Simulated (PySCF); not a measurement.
PySCF 2.14.0, BP86/def2-svp, df: Al(F)(NEtMe)(OMe) (CC[N](C)[Al]([F])[O]C), 19 atoms. The geometry is a generated start, not checked to be a minimum at this level.

task: energy
method: bp86
basis: def2-svp
two-electron scheme: density fitting
mol.max_memory: 3000 MB
mf.max_cycle: 100
mf.init_guess: minao (default)
mf.DIIS: CDIIS (default)
mf.diis_space: 8 (default)
mf.conv_tol: 1e-09 (default)
mf.grids.level: 3 (default)
basis functions: 171
grid points: 225792

```xyz
19

Al    -0.9479    -1.0813     0.4357
F     -1.8234    -1.3850     1.8049
N      0.3771     0.1301     0.5888
C      1.7934    -0.2054     0.5629
C      0.1081     1.5208     0.2378
C      0.6813     2.5152     1.2475
H      2.3351     0.3592     1.3263
H      2.2491     0.0050    -0.4130
H      1.9106    -1.2663     0.7747
H      0.5008     1.7586    -0.7606
H     -0.9812     1.6331     0.2070
H      1.7639     2.5670     1.1788
H      0.2815     3.5063     1.0477
H      0.4038     2.2169     2.2549
O     -1.3938    -1.8795    -0.9316
C     -1.7448    -2.4789    -2.1492
H     -1.3144    -3.4810    -2.2040
H     -2.8298    -2.5521    -2.2254
H     -1.3692    -1.8825    -2.9832
```

One run each on 2 threads, 1 BLAS thread. Values of level_shift (Hartree) tried: 0 (default), 0.1, 0.3, 1.

**Question.** How does the count of Fock builds change with level_shift (Hartree), and where is it least?

**Answer.** Fewest Fock builds: 0.1 with 13. The count rises to 44 at 1. All converge to one solution.

```
level_shift (Hartree)  Fock builds            end
---------------------  -----------  -------------
0 (default)                     15  same solution
0.1                             13  same solution
0.3                             17  same solution
1                               44  same solution
```
